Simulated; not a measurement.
Levels about the gap of amorphous Si₂₄O₄₉Sr (74 atoms in a cell of 1122 Å³, 2.29 g/cm³; zone centre alone, so wide bands show as single levels with stretches between that a denser mesh fills), at the geometry that PBE relaxed, where it gives 1.4 GPa on a denser mesh. The participation number counts the atoms over which a state spreads; weights are charges in smoothed Voronoi cells. The levels come from a single point, so bond lengths are those of that geometry. Method of the levels: PBE, scalar-relativistic without spin-orbit coupling. Sampling: the zone centre alone; Fermi-Dirac width 0.02 eV; no spin polarisation. At PBE the levels at the filled edge of the gap are localised (band-tail or defect states), and the nearest filled and empty levels that spread over more than 15 atoms lie 5.3 eV apart at the zone centre.

A CHGNet melt-quench gave the starting glass, which DFT then relaxed. O atoms were pushed apart under 1.9 Å during the dynamics, to hinder bonds among them. The hot cell started wider than the set density and was brought back towards it in steps. It is the lowest in DFT energy of 2 quenches. It is a model cell: composition and starting density were chosen by hand, and all elements were melted together. No dispersion term was used. Its density started from a set value of 2.29 and ended at 2.29 g/cm³. The simulated quench (nominally 400 K/ps over its main leg) is rapid and tends to freeze in more defects than a deposited or slowly cooled glass has. A cell of this size samples the disorder only roughly. The volume was held where the preparation left it and the shape relaxed, at a PBE pressure of 1.4 GPa. Stress components on the final sampling reach 1.4 GPa.

| E - E(highest filled), eV | filling | participation number | largest on | weight O | weight Si | weight Sr |
|---|---|---|---|---|---|---|
| -1.60 | filled | 16.7 | O, 2 neighbours | 0.95 | 0.05 | 0.00 |
| -1.45 | filled | 14.7 | O, 2 neighbours | 0.96 | 0.04 | 0.00 |
| -1.37 | filled | 14.5 | O, 2 neighbours | 0.95 | 0.05 | 0.00 |
| -0.71 | filled | 3.7 | O, 2 neighbours | 0.92 | 0.05 | 0.03 |
| -0.53 | filled | 2.4 | O, 2 neighbours | 0.94 | 0.04 | 0.02 |
| -0.36 | filled | 2.2 | O, 2 neighbours | 0.93 | 0.04 | 0.02 |
| 0.00 | filled | 2.7 | O, 2 neighbours | 0.94 | 0.04 | 0.02 |
| 3.71 | empty | 47.2 | Sr, 4 neighbours | 0.70 | 0.24 | 0.06 |
| 5.25 | empty | 28.2 | O, 3 neighbours | 0.63 | 0.32 | 0.04 |
| 5.31 | empty | 17.8 | Sr, 4 neighbours | 0.62 | 0.19 | 0.19 |
| 5.52 | empty | 37.7 | O, 2 neighbours | 0.69 | 0.26 | 0.05 |
| 5.69 | empty | 35.4 | Sr, 4 neighbours | 0.68 | 0.25 | 0.08 |
| 5.74 | empty | 18.4 | Sr, 4 neighbours | 0.66 | 0.15 | 0.19 |
| 5.92 | empty | 41.6 | O, 2 neighbours | 0.73 | 0.23 | 0.04 |

Most localised among these is the filled level at -0.36 eV, on a O atom, which has 2 neighbours (Si 1.58 Å, Sr 2.24 Å).
